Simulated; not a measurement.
Band offsets of SrHfO3 less BaZrO3 at a (001) junction, both in the cubic perovskite type (SrHfO3 held in this type, which need not be the stable form; untilted and non-polar, as the cell's symmetry holds it, where a distortion can lie lower) on the lattice of BaZrO3, left-cation interfaces, from a 4/4 superlattice relaxed at PBE. Every level ran on that geometry; hybrids on coarser meshes.

Values marked by level come from PBE (plane waves to 420 eV, PAW); HSE06 (plane waves to 420 eV, PAW). Geometries and values that name no level are of the first. No spin–orbit coupling; PBE gaps are too small against experiment. Its k-point mesh 6×6×1, Fermi–Dirac width 0.01 eV. HSE06 ran on meshes of its own (5×5×5, 4×4×1); its edges and gaps are taken over the mesh and over extra points off it, mostly where PBE has its edges.

```json
[
 {"level": "PBE", "valence offset (eV)": "+0.13", "conduction offset (eV)": "–", "alignment": "–"},
 {"level": "HSE06 edges, PBE line-up", "valence offset (eV)": "___", "conduction offset (eV)": "___", "alignment": "___"},
 {"level": "HSE06", "valence offset (eV)": "___", "conduction offset (eV)": "___", "alignment": "–"}
]
```

### Question
Complete the blanks.

### Answer

- HSE06 edges, PBE line-up, valence offset (eV): +0.12
- HSE06 edges, PBE line-up, conduction offset (eV): +0.62
- HSE06 edges, PBE line-up, alignment: type II
- HSE06, valence offset (eV): +0.16
- HSE06, conduction offset (eV): +0.66

Against the last row, PBE's valence offset differs by -0.03 eV (PBE less that row).
